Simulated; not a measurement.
## Effect of Sb → Cr on Sb

Consider Sb in the A7 type structure (space group R-3m, No. 166; a = 4.328 Å, c = 11.344 Å (hexagonal axes); layered).

It is then changed as follows: every Sb is replaced by Cr; the structure is relaxed again.

Calculations: Kohn–Sham DFT with the r2SCAN+rVV10 functional, run with PAW and 500 eV plane waves, without spin-orbit coupling. Γ-centred 21×21×21 mesh, Fermi–Dirac width 0.05 eV, for the changed cell.

```
quantity                                 base         changed        shift
-----------------------------  --------------  --------------  -----------
density                            6.59 g/cm³      7.45 g/cm³  +0.86 g/cm³
space group                    R-3m (No. 166)  R-3m (No. 166)            –
shortest interatomic distance         2.920 Å         2.419 Å     -0.501 Å
band gap                                 zero            zero            –
```

Final structure:

```yaml
crystal:
  lattice:
    - [1.34204, 0.77483, 1.85721]
    - [-1.34204, 0.77483, 1.85721]
    - [0.00000, -1.54966, 1.85721]
  atoms:
    - { symbol: Cr, position: [0.50000, 0.50000, 0.50000] }
```

With Sb present, leaving out spin-orbit coupling can change the band edges. No phonon test of stability was made. As relaxed here, Cr is a hypothetical phase, not in the database extracts checked. The moments seeded for Sb → Cr, parallel at the start, were not kept. All final runs are without spin polarisation. On relaxing, Cr left the A7 type: it has one atom per primitive cell and twelve near neighbours, as in a distorted fcc lattice, and is no longer layered.
